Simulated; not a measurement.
Unnamed-code run on TiAl₃ (Pmm2, 4 atoms in the cell): self-consistent single point.

Computed with PBEsol, PAW files made with PBE (plane waves; the unnamed code).

```
TiAl3
1.0
    2.83968     0.00000     0.00000
    0.00000     4.68126     0.00000
    0.00000     0.00000     4.90074
Ti Al
1 3
Direct
  0.00000   0.50000   0.16592
  0.50000   0.50000   0.66727
  0.50000   0.00000   0.33091
  0.00000   0.00000   0.83590
```

Reference input (self-consistent single point, DFT, LDA (PW92), plane waves, PAW files made with PBE): kpoints.mp_grid.grid = 12 7 7; hamiltonian.xc = lda; hamiltonian.pseudopotentials = {kind: paw} (the program's default PAW files); scf.occupations.method = fermi_dirac; scf.occupations.width = 0.1 eV. This run's input differs from it in these lines:

Unnamed-code input:
```diff
@@ -14,3 +14,3 @@
 hamiltonian:
-  xc: lda
+  xc: pbesol
   pseudopotentials: { paw: { folder: ./paw }, kind: paw }
```

The program printed (abridged):

```
SCF iter   1: F=—  HF=-4049.126649 eV  |F-HF|=—  |Δ(HF+E_count)|=         —  Δρ=3.34e-2  dr2=2.00e0  ethr=3.10e-3  ⟨swp⟩=5.7  Hψ=8780  notcnv=0
all-band conjugate gradients solve this SCF's bands
preconditioner: auto → Kerker (q_TF=auto, 2.259 Å⁻¹)
SCF iter   2: F=—  HF=-4048.778328 eV  |F-HF|=—  |Δ(HF+E_count)|=   3.48e-1  Δρ=2.05e-2  dr2=7.06e-1  ethr=3.10e-3  ⟨swp⟩=2.0  Hψ=2935  notcnv=0
SCF iter   3: F=—  HF=-4048.553872 eV  |F-HF|=—  |Δ(HF+E_count)|=   2.24e-1  Δρ=3.32e-3  dr2=7.09e-3  ethr=3.10e-3  ⟨swp⟩=2.5  Hψ=2755  notcnv=0
SCF iter   4: F=—  HF=-4048.551512 eV  |F-HF|=—  |Δ(HF+E_count)|=   2.36e-3  Δρ=7.00e-4  dr2=3.53e-4  ethr=3.38e-5  ⟨swp⟩=1.6  Hψ=2688  notcnv=0
SCF iter   5: F=—  HF=-4048.551401 eV  |F-HF|=—  |Δ(HF+E_count)|=   1.11e-4  Δρ=1.76e-4  dr2=4.16e-5  ethr=1.68e-6  ⟨swp⟩=2.6  Hψ=2562  notcnv=0
SCF iter   6: F=—  HF=-4048.551412 eV  |F-HF|=—  |Δ(HF+E_count)|=   1.10e-5  Δρ=2.82e-5  dr2=6.76e-7  ethr=1.98e-7  ⟨swp⟩=1.7  Hψ=1977  notcnv=0
SCF iter   7: F=-4048.551412 eV  HF=-4048.551412 eV  |F-HF|=1.33e-8  |Δ(HF+E_count)|=   2.74e-7  Δρ=5.62e-6  dr2=2.28e-8  ethr=4.76e-10  ⟨swp⟩=5.1  Hψ=7714  notcnv=0
SCF 1 converged in 7 iterations: F = -4048.551412 eV  dr2 = 2.28e-8
Free energy (F): -4048.551412 eV
Internal energy: -4048.459929 eV  (E = F + TS)
E sigma→0 (E₀):  -4048.505670 eV
Entropy (-TS):   -0.091483 eV (-22.871 meV/atom)
Fermi energy:    9.249261 eV
--- Forces (eV/Å), atoms counted from 1 ---
  atom   1  Ti     0.00000000     0.00000000    -0.05985591
  atom   2  Al     0.00000000     0.00000000     0.00847662
  atom   3  Al     0.00000000     0.00000000     0.00412264
  atom   4  Al     0.00000000     0.00000000     0.04721584
--- Stress (GPa, compression-positive) ---
       -3.221070       0.000000       0.000000
        0.000000      -2.093172       0.000000
        0.000000       0.000000      -1.799467
  P = ⅓ Tr σ = -2.3712 GPa (-23.712 kbar)
  The stress holds the Pulay correction. Without it, at fixed plane waves, as pw.x and ABINIT print it: P = -2.3999 GPa
```

The run converged in 7 iterations. Against the reference run the pressure goes from -5.02 to -2.37 GPa and the largest force goes from 0.087 to 0.060 eV/Å.

The starting cell comes from a database of computed structures (which also holds hypothetical and non-ambient phases and stackings), without a prior relaxation at this level. Spin polarisation is off. The unnamed code's pressure includes its estimate of the finite-basis (Pulay) stress.
